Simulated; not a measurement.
**The (117) surface of germanium, 3 pairs of surface atoms bonded, Cl on a paired Ge at depth 0.0 Å, H on the other 7 dangling bonds (bottom of the slab: built like the top, H on every dangling bond, free)**

The numbers are results of PBE (plane waves to 420 eV, PAW), not measurements.

Slab: 68 atoms, 13.7 Å thick at the start with caps and adatoms (thin: gaps and levels are the slab's own); k 4x2x1, smearing 0.025 eV, dipole-corrected; 8 atoms held, the rest relaxed; no symmetry held; no spin, no spin-orbit, no U. In PBE it is, or lies within 0.01 eV a 1x1 cell of, the lowest of the 3 structures of its composition computed so far; larger cells were not tried.

```json
{
 "gap_of_the_slab_on_its_k_mesh": "0.92 eV",
 "highest_filled_level_below_the_top_vacuum_level": "5.24 eV",
 "energy_released_by_relaxation": "2.17 eV",
 "cost": "about 50 core-minutes (a rough figure)"
}
```
